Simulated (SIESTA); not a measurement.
A self-consistent single point of KI (Fm-3m, 2 atoms in the cell) with SIESTA

Level of theory: GGA PBE, numerical atomic orbitals DZP, PseudoDojo PBE standard norm-conserving potentials (rewritten from UPF to PSML) run with SIESTA.

Input as run:

```
# files in the folder: K.psml I.psml (PseudoDojo PBE standard)
SystemName  KI
SystemLabel ki

NumberOfAtoms                2
NumberOfSpecies              2
%block ChemicalSpeciesLabel
  1 19 K
  2 53 I
%endblock ChemicalSpeciesLabel
LatticeConstant              1.0 Bohr
%block LatticeVectors
     0.000000000    6.721009383    6.721009383
     6.721009383    0.000000000    6.721009383
     6.721009383    6.721009383    0.000000000
%endblock LatticeVectors
AtomicCoordinatesFormat      ScaledCartesian
%block AtomicCoordinatesAndAtomicSpecies
     0.000000000    0.000000000    0.000000000  1
     6.721009383    6.721009383    6.721009383  2
%endblock AtomicCoordinatesAndAtomicSpecies

XC.functional                GGA
XC.authors                   PBE
PAO.BasisSize                DZP
PAO.EnergyShift              0.01 Ry
MeshCutoff                   300 Ry
%block kgrid.MonkhorstPack
    7   0   0  0.0
    0   7   0  0.0
    0   0   7  0.0
%endblock kgrid.MonkhorstPack
OccupationFunction           FD
ElectronicTemperature        50.0 meV

MaxSCFIterations             150
SCF.Mixer.Method             Broyden
SCF.Mixer.Weight             0.2
SCF.Mixer.History            6
SCF.DM.Tolerance             1.0E-04
Diag.ParallelOverK           true
WriteForces                  true
```

Log, with long lists cut:

```
reinit: Reading from file input.fdf

reinit: System Name: KI
reinit: System Label: ki

coor:   Atomic-coordinates input format  =     Cartesian coordinates
coor:                                          (in units of alat)

siesta: Atomic coordinates (Bohr) and species
siesta:      0.00000   0.00000   0.00000  1        1
siesta:      6.72101   6.72101   6.72101  2        2

siesta: System type = bulk

initatomlists: Number of atoms, orbitals, and projectors:      2    22    50

siesta: ******************** Simulation parameters ****************************
redata: Spin configuration                          = none
redata: Time-Reversal Symmetry                      = T
redata: Number of Atomic Species                    =        2
redata: Mesh Cutoff                                 =   300.0000 Ry
redata: Net charge of the system                    =     0.0000 |e|
redata: Min. number of SCF Iter                     =        0
redata: Max. number of SCF Iter                     =      150
redata: SCF convergence failure will abort job
redata: SCF mix quantity                            = Hamiltonian
redata: Mix DM or H after convergence               =   F
redata: Recompute H after scf cycle                 =   F
redata: Mix DM in first SCF step                    =   T
redata: No kicks to SCF
redata: DM Mixing Weight for Kicks                  =     0.5000
redata: Require Harris convergence for SCF          =   F
redata: Harris energy tolerance for SCF             =     0.000100 eV
redata: Require DM convergence for SCF              =   T
redata: DM tolerance for SCF                        =     0.000100
redata: Require EDM convergence for SCF             =   F
redata: EDM tolerance for SCF                       =     0.001000 eV
redata: Require H convergence for SCF               =   T
redata: Hamiltonian tolerance for SCF               =     0.001000 eV
redata: Require (free) Energy convergence for SCF   =   F
redata: (free) Energy tolerance for SCF             =     0.000100 eV
redata: Using DFT-D3 dispersion                     =   F
redata: Using Saved Data (generic)                  =   F
redata: Method of Calculation                       = Diagonalization
redata: Electronic Temperature                      =   580.2259 K
redata: Number of TDED substeps                     =        3
redata: Dynamics option                             = Single-point calculation
redata: Save all siesta data in one NC              =   F
redata: ***********************************************************************

%block SCF.Mixers
  Broyden
%endblock SCF.Mixers

%block SCF.Mixer.Broyden
  # Mixing method
  method broyden

  # Mixing options
  weight 0.2000
  weight.linear 0.2000
  weight.prime 0.2000
  history 6
%endblock SCF.Mixer.Broyden

DM_history_depth set to one: no extrapolation allowed by default for geometry relaxation
Size of DM history Fstack: 1
Total number of electrons:    16.000000
Total ionic charge:    16.000000

* ProcessorY, Blocksize:    1  23

* Orbital distribution balance (max,min):    22    22

 Kpoints in:          196 . Kpoints trimmed:          172

siesta: k-grid: Number of k-points = 172
siesta: k-points from Monkhorst-Pack grid
siesta: k-cutoff (effective) =    17.604 Ang
siesta: k-point supercell and displacements
siesta: k-grid:     7     0     0      0.000
siesta: k-grid:     0     7     0      0.000
siesta: k-grid:     0     0     7      0.000

diag: Algorithm                                     = D&C
diag: Parallel over k                               =   F
diag: Use parallel 2D distribution                  =   F
diag: Parallel block-size                           = 23
diag: Parallel distribution                         =     1 x     1
diag: Used triangular part                          = Lower
diag: Absolute tolerance                            =  0.100E-15
diag: Orthogonalization factor                      =  0.100E-05
diag: Memory factor                                 =  1.0000

superc: Internal auxiliary supercell:     7 x     7 x     7  =     343
superc: Number of atoms, orbitals, and projectors:    686   7546  17150

                        Single-point calculation

superc: Internal auxiliary supercell:     7 x     7 x     7  =     343
superc: Number of atoms, orbitals, and projectors:    686   7546  17150

outcell: Unit cell vectors (Ang):
        0.000000    3.556605    3.556605
        3.556605    0.000000    3.556605
        3.556605    3.556605    0.000000

outcell: Cell vector modules (Ang)   :    5.029799    5.029799    5.029799
outcell: Cell angles (23,13,12) (deg):     60.0000     60.0000     60.0000
outcell: Cell volume (Ang**3)        :     89.9781
new_DM -- step:     1
Initializing Density Matrix...

Attempting to read DM from file... Failed...
DM filled with atomic data:

InitMesh: MESH = 48 x 48 x 48 = 110592
InitMesh: Mesh cutoff (required, used) =   300.000   377.550 Ry

stepf: Fermi-Dirac step function

        iscf     Eharris(eV)        E_KS(eV)     FreeEng(eV)     dDmax    Ef(eV) dHmax(eV)
   scf:    1    -1173.562448    -1170.927291    -1170.927291  0.530563 -4.934733  2.247931
   scf:    2    -1170.990887    -1170.959883    -1170.959883  0.026043 -3.649791  1.638390
   scf:    3    -1171.018341    -1170.993086    -1170.993086  0.061835 -4.434214  0.145024
   scf:    4    -1170.994268    -1170.993706    -1170.993706  0.006123 -4.505923  0.050834
   scf:    5    -1170.994016    -1170.993883    -1170.993883  0.005088 -4.533143  0.010393
   scf:    6    -1170.993898    -1170.993890    -1170.993890  0.001121 -4.531054  0.008105
   scf:    7    -1170.993903    -1170.993896    -1170.993896  0.001396 -4.530865  0.005068
   scf:    8    -1170.993902    -1170.993899    -1170.993899  0.001180 -4.530605  0.002500
   scf:    9    -1170.993901    -1170.993900    -1170.993900  0.000620 -4.530540  0.001143
   scf:   10    -1170.993900    -1170.993900    -1170.993900  0.000283 -4.530412  0.000523
   scf:   11    -1170.993900    -1170.993900    -1170.993900  0.000124 -4.530406  0.000247
   scf:   12    -1170.993900    -1170.993900    -1170.993900  0.000053 -4.530425  0.000159

SCF Convergence by DM+H criterion
max |DM_out - DM_in|         :     0.0000532314
max |H_out - H_in|      (eV) :     0.0001589778
SCF cycle converged after 12 iterations

Using DM_out to compute the final energy and forces

siesta: E_KS(eV) =            -1170.9939

siesta: E_KS - E_eggbox =     -1170.9939

siesta: Atomic forces (eV/Ang):
     1   -0.000000   -0.000000    0.000000
     2   -0.000000   -0.000000   -0.000000
   Tot   -0.000000   -0.000000   -0.000000
   Max    0.000000
   Res    0.000000    sqrt( Sum f_i^2 / 3N )
   Max    0.000000    constrained

Stress tensor Voigt[x,y,z,yz,xz,xy] (kbar):       -3.53       -3.53       -3.53       -0.00       -0.00       -0.00
(Free)E + p*V (eV/cell)    -1170.7956
Target enthalpy (eV/cell)    -1170.9939

siesta: Program's energy decomposition (eV):
siesta: Ebs     =      -253.545138
siesta: Eions   =      2096.604860
siesta: Ena     =       661.022888
siesta: Ekin    =       366.548801
siesta: Enl     =       167.317963
siesta: Eso     =         0.000000
siesta: Edftu   =         0.000000
siesta: DEna    =        13.681057
siesta: DUscf   =         0.194089
siesta: DUext   =         0.000000
siesta: Ex      =      -260.667929
siesta: Ec      =       -22.485908
siesta: Exc     =      -283.153837
siesta: Eharris =     -1170.993900
siesta: Etot    =     -1170.993900
siesta: FreeEng =     -1170.993900

siesta: Stress tensor (static) (eV/Ang**3):
siesta:    -0.002204   -0.000001   -0.000001
siesta:    -0.000001   -0.002204   -0.000001
siesta:    -0.000001   -0.000001   -0.002204

siesta: Cell volume =         89.978117 Ang**3

siesta: Pressure (static):
siesta:                Solid            Molecule  Units
siesta:           0.00002400          0.00002400  Ry/Bohr**3
siesta:           0.00220392          0.00220392  eV/Ang**3
siesta:           3.53106188          3.53106188  kBar
```

The run converged in 12 iterations.

The starting cell comes from a database of computed structures (which also holds hypothetical and non-ambient phases and stackings), without a prior relaxation at this level. Its lattice was rescaled by a random factor within 2.5 % of one. Values carry the incompleteness of an atom-centred basis.
